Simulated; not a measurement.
# YN: energy against strain

YN (rock salt, Fm-3m, 14.315 Å³/atom at rest, cube axes along x, y and z) under a strain ε along a cube axis (axis z), the other axes held. PBEsol in a plane-wave DFT program (PAW, default set), 420 eV, 12×12×12 Γ-centred mesh, Fermi-Dirac smearing 0.05 eV; ions are relaxed within the symmetry of each cell.

Here s stands for strain and y for E less E0.

| strain (%) | E less E0 (meV/atom) |
|---|---|
| -3.00 | ? |
| -1.50 | 3.73 |
| -1.00 | 1.62 |
| -0.50 | 0.39 |
| 0.00 | 0.00 |
| 0.50 | 0.37 |
| 1.00 | 1.48 |
| 1.50 | 3.27 |

The 7 complete rows are fitted with a parabola, y against s. Least squares gives y = -0.007 - 0.1200·s + 1.5581·s². Residuals (row less fit): 0.051, -0.051, -0.053, 0.007, 0.047, 0.049, -0.049; standard error 0.061 (degrees of freedom: 4). Twice the quadratic coefficient over the volume, 2 × 1.5581 meV × 10⁴ × 0.1602 / 14.315 Å³, is the elastic constant C11 = 349 ± 6 GPa.

Estimate the missing y (s = -3.00); what did the run itself give?

y = -0.007 - 0.1200 × (-3.0) + 1.5581 × (-3.0)² = 14.376 meV/atom. The calculation gives 15.84 meV/atom, 1.464 meV/atom above the prediction (9.2 % of the range of y in the table). The row lies outside the fitted rows, so this is an extrapolation. From the scatter of the fitted rows alone, a prediction at this place has a standard error of 0.235 meV/atom, so the miss is 6.2 times that.

One order more, fitted to all 13 runs of the series, follows each within 0.02, so the miss is the next term of a smooth law. This level leaves no gap over 0.05 eV at strain -3.00, -1.50, -1.00, -0.50, where the mesh may be coarse. Rows are the converged runs of the series near zero and its far end; series whose fitted rows scatter by over a few per cent of the range, as at a crossing or softening among them, aren't shown in this form. Most that stay on the fit to the last digits aren't either.
